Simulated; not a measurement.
**A computed series for Li2Se: response to strain**

The parent structure is Li2Se in the anti-fluorite structure (space group Fm-3m, No. 225).

```
Li2Se
1.0
    0.00000     2.97241     2.97241
    2.97241     0.00000     2.97241
    2.97241     2.97241     0.00000
Li Se
2 1
Direct
  0.25000   0.25000   0.25000
  0.75000   0.75000   0.75000
  0.00000   0.00000   0.00000
```

Strains are applied to the cell and any free atomic positions relax.

All numbers come from an electronic-structure code, PBEsol, PAW, cutoff 420 eV, spin-orbit coupling left out.

```
isotropic strain (%)  band gap (eV)
--------------------  -------------
-3                             2.72
-2.5                           2.74
-2                             2.76
-1                             2.79
-0.5                           2.80
0                              2.82
0.5                            2.83
1                                 ?
1.5                            2.85
```

Question: Fit E_g = E₀ + Dε (ε in %) to the rows shown and predict the withheld row.

Answer: Least squares on the printed values gives E₀ = 2.81 eV, D = 29.1 meV per % of strain (largest residual 0.01 eV); this predicts 2.84 eV, and the run gives 2.84 eV, in agreement.

No phonon test of stability was made.
